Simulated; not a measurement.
Point defect H interstitial started at a bond centre in zinc-blende AlP

The numbers are results of PBE, PAW (plane waves to 420 eV), not measurements. A 2×2×2 supercell of 64 sites was used; the energies come from a 2×2×2 shifted sampling of its zone. Site at the start: bond centre of Al and P, 2.39 Å. Energies of charged states are corrected for periodic images (point charge plus alignment at distant sites). Dielectric constants: PBE linear response of the host. Host gap at this level: 1.63 eV. A cell of this size leaves errors of a few tenths of an eV. PBE underestimates the host's gap, which shifts levels and can delocalise carriers. Spin–orbit coupling is left out. Each state is the lowest found from its start.

Formation energies E_f are given with the Fermi level at the valence-band maximum. Chemical conditions: Al-rich (Δμ(H) = -0.003 eV, bounded by AlH3 (R-3c); only phases computed here count, gases as isolated molecules at 0 K). Reference phases: H: H2 molecule in a box.

The name describes the start; the neighbours show where the added atom ended.

| charge | moment (μB) | largest move off a lattice site (Å) | neighbours of the added atom at the end (Å) | image correction with alignment (eV) | E_f, Al-rich (eV) |
|---|---|---|---|---|---|
| +1 | not spin-polarised | 0.57 | P 1.44, Al 1.89 | 0.19 | 0.47 |
| 0† | 1.0 | 0.95 | P 1.43, Al 2.18 | 0.00 | 1.95 |
| −1* | not spin-polarised | 1.21 | P 1.43, Al 2.42 | – | – |

* At this level the carrier isn't localised at the defect: at charge −1 electrons occupy the conduction band. Such a state is shallow or no state of the defect, and this cell gives it no level.

† Not settled in this cell, so no level is given: charge 0: carriers not clearly localised.

No other site or start that was run ended lower by more than 0.1 eV.

Flagged in the runs: a doubtful potential alignment, a strain field that reaches the edge of the cell.
